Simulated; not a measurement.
The reference is PtTe₂ (space group P-3m1, No. 164; a = 4.053 Å, c = 5.097 Å; layered; relaxed with 0.1 eV smearing).

Structures relaxed with the program, PBE-D3(BJ), PAW, cutoff 420 eV, scalar-relativistic without spin-orbit coupling.

Base:

Simulated powder pattern, Cu Kα1, λ = 1.54056 Å (kinematic, ideal powder, no thermal factors, no anomalous dispersion; the 14 strongest lines at most, above 2 %, up to 2θ = 90°):

```
2θ (°)  I/Imax (%)    hkl
------  ----------  -----
17.38           21  (001)
25.36          4.6  (100)
30.91          100  (011)
43.87           44  (102)
44.68           40  (110)
48.29          9.6  (111)
55.32           19  (201)
60.49           11  (103)
64.41           14  (022)
72.55          7.4  (113)
73.74           17  (121)
78.26          5.3  (023)
81.78           15  (212)
82.36          6.9  (300)
```

Now apply this change: every lattice vector is shortened by 2.00 %, atoms relaxed at fixed cell.

After the change:

Simulated powder pattern, Cu Kα1, λ = 1.54056 Å (kinematic, ideal powder, no thermal factors, no anomalous dispersion; the 14 strongest lines at most, above 2 %, up to 2θ = 90°):

```json
[
 {"2θ (°)": "17.74", "I/Imax (%)": "17", "hkl": "(001)"},
 {"2θ (°)": "25.88", "I/Imax (%)": "4.5", "hkl": "(100)"},
 {"2θ (°)": "31.56", "I/Imax (%)": "100", "hkl": "(011)"},
 {"2θ (°)": "44.81", "I/Imax (%)": "43", "hkl": "(102)"},
 {"2θ (°)": "45.65", "I/Imax (%)": "39", "hkl": "(110)"},
 {"2θ (°)": "49.34", "I/Imax (%)": "8.0", "hkl": "(111)"},
 {"2θ (°)": "56.55", "I/Imax (%)": "19", "hkl": "(201)"},
 {"2θ (°)": "61.86", "I/Imax (%)": "8.9", "hkl": "(103)"},
 {"2θ (°)": "65.89", "I/Imax (%)": "14", "hkl": "(022)"},
 {"2θ (°)": "74.27", "I/Imax (%)": "9.2", "hkl": "(113)"},
 {"2θ (°)": "75.51", "I/Imax (%)": "16", "hkl": "(121)"},
 {"2θ (°)": "80.17", "I/Imax (%)": "4.3", "hkl": "(023)"},
 {"2θ (°)": "83.82", "I/Imax (%)": "15", "hkl": "(212)"},
 {"2θ (°)": "84.42", "I/Imax (%)": "6.8", "hkl": "(300)"}
]
```

The indices refer to the base's conventional cell; one index is shown for lines that coincide.

The cells carry an imposed strain or load. Stability against distortions was not tested. All final runs are without spin polarisation.
